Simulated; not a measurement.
Starting geometry of a relaxation of a model of amorphous Si25O52 on silicon (111), as a machine-learned potential (CHGNet) left it. It is a model cell: composition and starting density were chosen by hand.

```
O52Si73
1.0
    7.73575     0.00000     0.00000
    0.00000    13.39871     0.00000
    0.00000     0.00000    20.50405
Si O
73 52
Direct
  0.22349   0.07721   0.03396
  0.97346   0.32489   0.02065
  0.24422   0.57262   0.01365
  0.88824   0.81179   0.98834
  0.65041   0.09634   0.02317
  0.47548   0.33022   0.02255
  0.73936   0.56555   0.01415
  0.47732   0.82793   0.01676
  0.99346   0.98700   0.07040
  0.22471   0.24621   0.05945
  0.99202   0.49260   0.05266
  0.25746   0.73307   0.05890
  0.45874   0.98541   0.06885
  0.72199   0.25122   0.06396
  0.48797   0.49401   0.05640
  0.70204   0.72625   0.05440
  0.98525   0.99733   0.18197
  0.23335   0.24536   0.17466
  0.99106   0.49607   0.16814
  0.23996   0.74431   0.17189
  0.48142   0.99599   0.18123
  0.73314   0.24644   0.17795
  0.49215   0.49594   0.17043
  0.75005   0.74398   0.16774
  0.98301   0.16608   0.21804
  0.24026   0.41311   0.20684
  0.99434   0.65974   0.21109
  0.23318   0.90927   0.21490
  0.48178   0.16504   0.21721
  0.74172   0.41522   0.20925
  0.49712   0.66466   0.20311
  0.73484   0.90969   0.20901
  0.97785   0.16783   0.33384
  0.24653   0.41392   0.32030
  0.15388   0.63266   0.42709
  0.23664   0.92477   0.32901
  0.47788   0.17605   0.33246
  0.74666   0.42343   0.32330
  0.49344   0.67465   0.31543
  0.70606   0.92652   0.32038
  0.23144   0.09003   0.37073
  0.99561   0.33982   0.35971
  0.23517   0.58678   0.32421
  0.08309   0.85252   0.40999
  0.71681   0.08507   0.36509
  0.49840   0.34464   0.36328
  0.73806   0.59413   0.35188
  0.47846   0.83513   0.35979
  0.63270   0.66424   0.82586
  0.45608   0.40964   0.51616
  0.15885   0.57794   0.68182
  0.06943   0.05208   0.89136
  0.03482   0.36423   0.64324
  0.55268   0.53729   0.70162
  0.53719   0.88759   0.79780
  0.00420   0.04552   0.69130
  0.34737   0.08562   0.60087
  0.56722   0.32362   0.75493
  0.31692   0.55702   0.90209
  0.09873   0.28660   0.87833
  0.65383   0.78269   0.56415
  0.74481   0.57562   0.50727
  0.79038   0.94865   0.47393
  0.66211   0.07065   0.87481
  0.39383   0.25486   0.62701
  0.66779   0.95203   0.66048
  0.14562   0.88923   0.78667
  0.15384   0.91878   0.51261
  0.35141   0.38040   0.88022
  0.04796   0.41979   0.50662
  0.01366   0.69908   0.86162
  0.26476   0.71745   0.56094
  0.91149   0.24802   0.75636
  0.70410   0.05064   0.44713
  0.04605   0.78704   0.80682
  0.63468   0.43506   0.73402
  0.01097   0.35449   0.44301
  0.03551   0.48096   0.66412
  0.49964   0.36014   0.44707
  0.70351   0.60348   0.43277
  0.82309   0.03341   0.65166
  0.51471   0.25548   0.69239
  0.47547   0.33565   0.93841
  0.16369   0.07263   0.64396
  0.54473   0.97263   0.85449
  0.16281   0.61426   0.85722
  0.86150   0.03140   0.88289
  0.48873   0.00024   0.63444
  0.65648   0.92548   0.73792
  0.45780   0.75183   0.58187
  0.82960   0.03095   0.02787
  0.04228   0.93796   0.72584
  0.03422   0.31469   0.80337
  0.93866   0.52545   0.50952
  0.01912   0.86932   0.03939
  0.25317   0.44792   0.51862
  0.87577   0.89193   0.40734
  0.83339   0.64265   0.84475
  0.34140   0.52658   0.70640
  0.50353   0.60717   0.87522
  0.66444   0.86019   0.50280
  0.19425   0.63360   0.61136
  0.72416   0.84532   0.62699
  0.61086   0.78518   0.82875
  0.14165   0.81641   0.56259
  0.22212   0.31311   0.65328
  0.97637   0.13307   0.74624
  0.60519   0.62990   0.75056
  0.03665   0.73019   0.40897
  0.34546   0.86531   0.76811
  0.27967   0.66612   0.48863
  0.89536   0.30102   0.68523
  0.12035   0.16508   0.87180
  0.00762   0.75256   0.93284
  0.71949   0.25571   0.78897
  0.41859   0.34099   0.80863
  0.49033   0.32688   0.57355
  0.75915   0.67830   0.55113
  0.95211   0.96878   0.52370
  0.96503   0.31561   0.93631
  0.15912   0.97056   0.84389
  0.59072   0.50204   0.53447
  0.97526   0.35416   0.56775
  0.15362   0.03129   0.96129
  0.59207   0.11044   0.94438
```

The numbers are results of PBE, scalar-relativistic without spin-orbit coupling (plane waves to 420 eV, PAW), not measurements. Sampling: a 2×1×1 Γ-centred mesh; Fermi-Dirac width 0.05 eV; no spin polarisation. The cell may change along c alone.

Bonds are counted up to Si-Si 2.60 Å, Si-O 1.90 Å, O-O 1.58 Å. Two cations that share two anions don't count as bonded, nor two that share one unless they lie closer than Si-Si 2.38 Å.

Problem. What does the relaxation do?

Solution. The energy falls by 65 meV/atom in 67 steps, and the largest force component goes from 3.29 to 0.015 eV/Å. Self-consistency was reached. The volume changes by +2.2 %, to 2172.7 Å³ (the energy change holds a step of up to some meV/atom where a fresh plane-wave basis is taken at the new cell). Stress components of up to 1.3 GPa stay. Mean coordination at one set of cut-offs (Si-Si and Si-O bonds both count; crystal and film together): Si 3.78 to 3.95, O 2.00 to 2.00. A later run seeded with moments kept them and lay lower, so this end isn't the lowest state found.

Problem. Which 6 atoms move most, and how (Å, apart from the cell's own change and a common shift)?

Solution. 
| atom | dx | dy | dz |
|---|---|---|---|
| Si64 | 0.08 | -1.51 | 1.03 |
| Si4 | 1.09 | -0.33 | 0.57 |
| O108 | 0.53 | -0.90 | 0.58 |
| O106 | -0.43 | -0.59 | -0.85 |
| Si35 | 0.46 | 0.94 | -0.32 |
| O99 | 0.58 | 0.88 | -0.27 |
